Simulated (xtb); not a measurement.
xtb 6.7.1, GFN2-xTB: Co(Br)(hfac)(tmeda), charge 0, multiplicity 4, 40 atoms. The geometry is a generated start, not checked to be a minimum at this level.

run flags: --grad
method: GFN2-xTB
--acc: 1 (default)
--etemp (K): 300 (default)
basis functions: 121
valence electrons: 141

Charge 0 and multiplicity 4 are set for this test and not shown to be the ground state. GFN-xTB has no spin term: --uhf 3 sets the occupations alone.

One run each on 1 thread. Values of broydamp tried: 0.02, 0.05, 0.1, 0.2, 0.4 (default), 0.6, 0.8, 1.

Problem. How does the count of SCC iterations change with broydamp, and where is it least?

Solution. Fewest SCC iterations, within one of each other: 0.2 with 17, 0.4 (default) with 16. The count rises to 40 at 0.02. All converge to one solution.

```csv
broydamp,SCC iterations,end
0.02,40,same solution
0.05,24,same solution
0.1,20,same solution
0.2,17,same solution
0.4 (default),16,same solution
0.6,18,same solution
0.8,20,same solution
1,23,same solution
```
